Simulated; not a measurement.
Consider a (001) superlattice of 1 unit cells of CsSnBr3 and 4 of CsCaBr3 (both in the cubic perovskite type), in-plane lattice that of CsSnBr3; the cell holds Cs5Br15Sn1Ca4 (CsSnBr3 and CsCaBr3 held in this type, which need not be the stable form; untilted and non-polar, as the cell's symmetry holds it, where a distortion can lie lower).

Method: PBE (plane waves to 420 eV, PAW). Spin–orbit coupling is left out. Its k-point mesh 5×5×1, Fermi–Dirac width 0.01 eV.

Predict its period and gap.


| Property | Result |
|---|---|
| period | 28.82 Å |
| in-plane lattice vector | 5.890 Å |
| strain of bulk CsCaBr3 held on this lattice, in plane and along the normal | +2.08 %, then -0.89 % |
| PBE gap of the superlattice over the mesh and listed points off it | 1.44 eV |
